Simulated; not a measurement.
The parent structure is Ni in the fcc (Cu type) structure (space group Fm-3m, No. 225; ferromagnetic).

```
Ni
1.0
    0.00000     1.73140     1.73140
    1.73140     0.00000     1.73140
    1.73140     1.73140     0.00000
Ni
1
Cartesian
  0.00000   0.00000   0.00000
```

The other end (x = 1) is Cu in the fcc (Cu type) structure (space group Fm-3m, No. 225): 11.32 Å³/atom, gap zero.

Computed with PBEsol (PAW; 420 eV plane waves; no SOC).

Before the change:

- Volume per atom: 10.38 Å³
- Largest site moment: 0.65 μB

The change: Cu replaces 50.0 % of the Ni, ordered in a cell of 4 atoms (starting symmetry P4/nmm) and fully relaxed.

Starting cell:

```xyz
4
Lattice="0.0000 -1.7570 -1.7570 0.0000 -1.7570 1.7570 -7.0280 0.0000 0.0000" Properties=species:S:1:pos:R:3 pbc="T T T"
Cu     0.0000     0.0000     0.0000
Cu    -5.2710    -1.7570     0.0000
Ni    -3.5140    -1.7570     1.7570
Ni    -1.7570    -1.7570     0.0000
```

Problem. Predict the new mixing energy.

Solution. The mixing energy is +0.02 eV/atom (to 0.01 eV only: unlike meshes or grids).

Problem. How does this affect the volume per atom?

Solution. The volume per atom grows by 0.43 Å³ (10.38 Å³ → 10.81 Å³).

Problem. What happens to the largest site moment?

Solution. The largest site moment decreases by 0.23 μB (0.65 μB → 0.42 μB).

The magnetic state is the one reached from the starting moments; the real material's order can differ, and small cells can't hold many antiferromagnetic ones. Each cell is one ordered arrangement of few atoms, which overstates ordering effects compared with a random alloy. Whether these cells are dynamically stable was not tested. Spin-polarised in the final run: CuNi and base; the other runs are not.
